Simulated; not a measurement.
**Sc-slab (2×2) on HfS2 (√3×√3), started at parallel, no shift (HfS2 octahedral (1T); layers strained to one cell); the local minimum reached from a spacing of 2.9 Å, and another start can end elsewhere**

Calculation: PBE+D3(BJ) (plane waves to 420 eV, PAW). Scalar-relativistic, without spin–orbit coupling. Its k-point mesh 6×6×1, Fermi–Dirac width 0.05 eV. A dipole correction is on.

The gap between facing atomic planes is 1.91 Å, the step of the vacuum level across the stack (top less bottom) is -1.36 eV and the in-plane strain of Sc-slab against the same thin slab relaxed alone is -3.2 %. The interaction energy of the frozen layers is -162.5 meV/Å², the interaction energy without the D3 term at this geometry is -112.7 meV/Å² and the work functions of the lower and upper faces comes out as 5.12 and 3.76 eV. The estimate of the barrier from a rigid shift of the sheet's edges comes out as withheld, since binding this strong or this close can mix the sheet's bands with the metal's and the work function of the free Sc-slab face is 3.73 eV. The electron barrier by the Schottky–Mott rule, from the layers frozen as in the stack comes out as -1.51 eV.

```xyz
25
Lattice="6.2661 0.0000 0.0000 -3.1330 5.4266 0.0000 0.0000 0.0000 31.4500" Properties=species:S:1:pos:R:3 pbc="T T T"
S     -1.0949     5.3576     9.4779
S      2.0542     3.6961     9.4779
S     -0.9593     1.7996     9.4779
Hf     0.0000     0.0000    11.0326
Hf     0.0000     3.6177    10.9863
Hf     3.1330     1.8089    10.7173
S      1.2325     1.8203    12.4316
S      0.9404     5.5838    12.4316
S     -2.1729     3.4491    12.4316
Sc    -0.0818     1.7963    14.5018
Sc    -1.5365     4.5993    14.5018
Sc     3.1330     1.8089    14.3418
Sc     1.6183     4.4576    14.5018
Sc     1.5594     0.9334    17.0124
Sc     0.0000     3.6177    17.0456
Sc     4.6780     0.8838    17.0124
Sc     3.1617     3.6094    17.0124
Sc     0.0000     1.8089    19.6585
Sc    -1.5665     4.5222    19.6585
Sc     3.1330     1.8089    19.6543
Sc     1.5665     4.5222    19.6585
Sc     1.5665     0.9044    22.2581
Sc     0.0000     3.6177    22.2511
Sc     4.6996     0.9044    22.2581
Sc     3.1330     3.6177    22.2581
```
